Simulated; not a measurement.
A structure of (MgO)3/(TiN)1 rock salt (001) superlattice on MgO off equilibrium:

```
CELL_PARAMETERS angstrom
      3.00776     0.00000     0.00000
      0.00000     3.00776     0.00000
      0.00000     0.00000     8.50722
ATOMIC_POSITIONS crystal
  Mg 0.00000 0.00000 0.00000
  O  0.50000 0.50000 0.00000
  Mg 0.50000 0.50000 0.25000
  O  0.00000 0.00000 0.25000
  Mg 0.00000 0.00000 0.50000
  O  0.50000 0.50000 0.50000
  Ti 0.50000 0.50000 0.75000
  N  0.00000 0.00000 0.75000
```

All values below come from PBE (plane waves to 420 eV, PAW). Scalar-relativistic, without spin–orbit coupling; the runs are not spin-polarised. Its k-point mesh 12×12×5, Fermi–Dirac width 0.05 eV.

Problem. What forces act on the atoms (eV/Å, in the order given), and what is the pressure?

Solution. 
| atom | Fx | Fy | Fz |
|---|---|---|---|
| Mg1 | 0.000 | 0.000 | -0.021 |
| O2 | 0.000 | 0.000 | 0.687 |
| Mg3 | 0.000 | 0.000 | 0.000 |
| O4 | 0.000 | 0.000 | 0.000 |
| Mg5 | 0.000 | 0.000 | 0.021 |
| O6 | 0.000 | 0.000 | -0.687 |
| Ti7 | 0.000 | 0.000 | 0.000 |
| N8 | 0.000 | 0.000 | 0.000 |

Pressure: 1.06 GPa.
